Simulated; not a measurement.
Take BaHCl (space group P4/nmm, No. 129; a = 4.4182 Å, c = 7.2675 Å) as the base.

(Cell as relaxed with PBE.)

Levels (PAW): PBE (420 eV, no spin-orbit coupling); r2SCAN (500 eV, scalar-relativistic without spin-orbit coupling).

Each level relaxes its own structure.

```tsv
base	PBE	r2SCAN
volume per atom	23.64 Å³	23.35 Å³
lattice parameter a	4.418 Å	4.400 Å
band gap	3.46 eV	3.79 eV
```

Modification: a hydrostatic pressure of 7 GPa.

```csv
quantity,PBE,r2SCAN
lattice parameter a,4.243 Å,4.240 Å
electron mass,"0.72 mₑ along k, 0.45 mₑ across (at Z)","0.70 mₑ along k, 0.43 mₑ across (at Z)"
band gap,2.87 eV,3.21 eV
gap character,direct at Z,direct at Z
```

PBE's lattice parameter a lies 0.0036 Å above r2SCAN's (0.1 %); PBE's band gap lies 0.34 eV below r2SCAN's; the two agree on the gap character. Neither level is exact; r2SCAN is the comparison here, not a measurement.

Load acts through the strain it causes; cell and atoms are relaxed under it. Masses are band curvatures over ±0.01 Å⁻¹ around the edge. Along k means along the line from Γ to the band edge. No phonon test of stability was made. No other phases were tried under pressure.
